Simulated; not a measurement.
The reference is CdTe in the zinc blende structure (space group F-43m, No. 216; a = 6.618 Å). Axes: x, y, z lie along the cube axes.

Method: PBE/PAW, no spin-orbit coupling.

Before the change:

| Item | Result |
|---|---|
| Valence-band top at Γ | 0.00, 0.00, 0.00 eV |
| Valley order | Γ 0.59 eV; L along ⟨111⟩ 1.76 eV |

One thing is altered: biaxial strain −0.42 %, plane normal [111], relaxed out of plane (Cartesian); in-plane vectors clamped, the third vector and the atoms free.

Question: What happens to the out-of-plane strain?

Answer: The out-of-plane strain amounts to +0.32 %.

Question: Predict the new valence-band top at Γ.

Answer: The valence-band top at Γ (three highest levels, from the VBM) goes from 0.00, 0.00, 0.00 eV to 0.00, 0.00, -0.04 eV.

Question: What happens to the valley order?

Answer: The valley order (the lowest conduction-band minima on the path, energy above the VBM, named in the base's zone) goes from Γ 0.59 eV; L along ⟨111⟩ 1.76 eV to Γ 0.59 eV; L along [1-11] 1.74 eV; L along [111] 1.80 eV.

With Te present, leaving out spin-orbit coupling can change the band edges. The levels and masses belong to the bands next to the band gap. Whether these cells are dynamically stable was not tested.
